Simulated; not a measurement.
# KCl: energy against strain

KCl (rock salt, Fm-3m, 32.484 Å³/atom at rest) under an equal strain ε in the (001) plane with the normal axis free, as in a coherent film. PBE in a plane-wave DFT program (PAW, default set), 420 eV, 9×9×9 Γ-centred mesh, Fermi-Dirac smearing 0.05 eV; ions are relaxed within the symmetry of each cell.

Here s stands for strain and y for E less E0.

| strain (%) | E less E0 (meV/atom) |
|---|---|
| -1.50 | 1.97 |
| -1.00 | 0.86 |
| -0.50 | 0.21 |
| 0.00 | 0.00 |
| 0.50 | 0.20 |
| 1.00 | 0.77 |
| 1.50 | 1.71 |
| 3.00 | ? |

### Question
Fit y against s with a parabola, and predict the withheld value at s = 3.00.

### Answer
Least squares gives y = 0.000 - 0.0693·s + 0.8176·s². Residuals (row less fit): 0.026, -0.027, -0.029, 0.000, 0.030, 0.022, -0.026; standard error 0.033 (degrees of freedom: 4). Twice the quadratic coefficient over the volume, 2 × 0.8176 meV × 10⁴ × 0.1602 / 32.484 Å³, is twice the biaxial elastic modulus of this plane = 81 ± 1.4 GPa. At the withheld row, y = 0.000 - 0.0693 × 3.0 + 0.8176 × 3.0² = 7.150 meV/atom. The calculation gives 6.40 meV/atom, 0.750 meV/atom below the prediction (11.7 % of the range of y in the table). The row lies outside the fitted rows, so this is an extrapolation. From the scatter of the fitted rows alone, a prediction at this place has a standard error of 0.126 meV/atom, so the miss is 6.0 times that.

One order more, fitted to all 13 runs of the series, follows each within 0.01, so the miss is the next term of a smooth law. Rows are the converged runs of the series near zero and its far end; series whose fitted rows scatter by over a few per cent of the range, as at a crossing or softening among them, aren't shown in this form. Most that stay on the fit to the last digits aren't either.
